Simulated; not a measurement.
Band structure of AuAl2 (P1, 3 atoms in the cell).

```
CELL_PARAMETERS angstrom
      0.00000     3.00000     3.00000
      3.00000     0.00000     3.00000
      3.00000     3.00000     0.00000
ATOMIC_POSITIONS crystal
  Al 0.25701 0.24589 0.24321
  Al 0.75180 0.74539 0.75208
  Au 0.99119 0.00872 0.00470
```

Method: PBE, PAW files (plane waves).

Settings: basis.ecutwfc = 30.9 Ry; kpoints.mp_grid.grid = 8 8 8; hamiltonian.xc = pbe; hamiltonian.pseudopotentials = {kind: paw} (the program's default PAW files); scf.occupations.method = gaussian; scf.occupations.width = 0.0073 Ry; kpoints.band_path.npoints = 8.

The starting cell has typed, rounded lattice constants, without a prior relaxation at this level. Its atoms were displaced at random from the sites of space group no. 225. Spin-orbit coupling is off.

Levels in eV from the Fermi level, bands 10 to 16:
| point | 10 | 11 | 12 | 13 | 14 | 15 | 16 |
|---|---|---|---|---|---|---|---|
| Γ | -5.64 | 2.23 | 2.89 | 2.92 | 2.98 | 3.92 | 3.93 |
| X | -5.34 | -5.03 | -2.12 | -2.10 | 1.27 | 2.09 | 7.60 |
| W | -5.21 | -4.06 | -3.99 | -2.18 | 4.07 | 4.18 | 5.17 |
| K | -5.54 | -4.61 | -3.38 | -1.37 | 1.83 | 4.38 | 6.01 |
| L | -5.52 | -5.46 | 0.30 | 0.40 | 3.26 | 3.60 | 3.77 |
| U | -5.55 | -4.62 | -3.40 | -1.36 | 1.85 | 4.36 | 6.00 |

Bands cross the Fermi level along this path, so the cell is metallic at this level.

Keys are those of the program.
